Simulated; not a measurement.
The slab is Si(111) 1x1 surface, 6 top atoms, 3 bilayers, bottom bilayer H-capped and fixed, every top atom capped by F; cell 11.5 x 6.6 Å; about 7 Å thick over the host's atoms, 18 atoms held. These are PBE-D3(BJ) (plane waves to 420 eV, PAW) values and carry that method's errors. k mesh 1 x 2 x 1. The slab states were run without spin polarisation. Results hold for this slab, coverage and mesh. All energies are electronic energies at 0 K, without vibrations. Each state was relaxed from one prepared geometry.

One DMAC a cell is brought to Si(111):F. Relaxed result near the molecule:

```
atom    x (Å)   y (Å)   z (Å)
------  -----  ------  ------
F(15)   1.921   3.366  11.112
F(30)   3.802  -0.018  11.116
F(31)   5.664   3.403  11.125
F(46)   7.688   6.604  11.129
Al(a0)  5.766   3.337  13.553
Cl(a1)  7.624   2.277  13.481
C(a2)   5.845   5.269  13.776
H(a3)   6.756   5.730  13.374
H(a4)   4.977   5.753  13.305
H(a5)   5.803   5.525  14.846
C(a6)   4.141   2.275  13.744
H(a7)   3.268   2.782  13.308
H(a8)   4.229   1.279  13.293
H(a9)   3.921   2.125  14.814
```

Problem. What is the adsorption energy against the free DMAC and the slab before, and how much of it is dispersion?

Solution. -0.43 eV (negative: bound); the D3 term gives -0.40 eV of it. Its closest contacts to the rest of the cell: Al(a0)...F(31) 2.43 Å, H(a8)...F(30) 2.57 Å, H(a3)...F(46) 2.58 Å.

Here DMAC is dimethylaluminium chloride monomer.
